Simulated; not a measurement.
```yaml
crystal:
  lattice:
    - [0.00064, 5.59359, 5.59359]
    - [5.59359, 0.00064, 5.59359]
    - [5.59359, 5.59359, 0.00064]
  atoms:
    - { symbol: Ga, position: [0.00265, 0.00265, 0.00265] }
    - { symbol: Ga, position: [0.99728, 0.99728, 0.49811] }
    - { symbol: Ga, position: [0.99728, 0.49811, 0.99728] }
    - { symbol: Ga, position: [0.99518, 0.50505, 0.50505] }
    - { symbol: Ga, position: [0.49811, 0.99728, 0.99728] }
    - { symbol: Ga, position: [0.50505, 0.99518, 0.50505] }
    - { symbol: Ga, position: [0.50505, 0.50505, 0.99518] }
    - { symbol: Ga, position: [0.49971, 0.49971, 0.49971] }
    - { symbol: P, position: [0.12511, 0.12511, 0.12511] }
    - { symbol: As, position: [0.12503, 0.12503, 0.62469] }
    - { symbol: As, position: [0.12503, 0.62469, 0.12503] }
    - { symbol: P, position: [0.12484, 0.62503, 0.62503] }
    - { symbol: As, position: [0.62469, 0.12503, 0.12503] }
    - { symbol: P, position: [0.62503, 0.12484, 0.62503] }
    - { symbol: P, position: [0.62503, 0.62503, 0.12484] }
    - { symbol: P, position: [0.62496, 0.62496, 0.62496] }
```

The mixing enthalpy is taken against the end members in the zinc blende type, relaxed in the same cell and mesh.

Method: PBE (plane waves to 420 eV, PAW). Scalar-relativistic, without spin–orbit coupling; PBE gaps are too small against experiment. Its k-point mesh 4×4×4, Fermi–Dirac width 0.01 eV.

Q: Give the composition and order of this alloy cell, and its volume, bond lengths, mixing enthalpy and gap.

A: A 16-atom cell of Ga(P,As) started in the zinc blende structure, site fractions P 0.625, As 0.375, short-range order -0.07 in the first shell of the mixed sites (0 is random, a negative value favours unlike neighbours), space group R3m at the end, an ordered arrangement that its symmetry holds.
| Quantity | Result |
|---|---|
| volume per atom | 21.87 Å³ |
| Ga–P bonds | 2.403 Å on average, from 2.373 to 2.427 (20) |
| As–Ga bonds | 2.455 Å on average, from 2.441 to 2.468 (12) |
| mixing enthalpy per site of the mixed sublattice | 20 meV |
| departure of the mean lattice parameter from Vegard's line | under 0.15 %, inside the noise of the relaxations |
| PBE gap over the mesh and listed points off it | 0.93 eV |
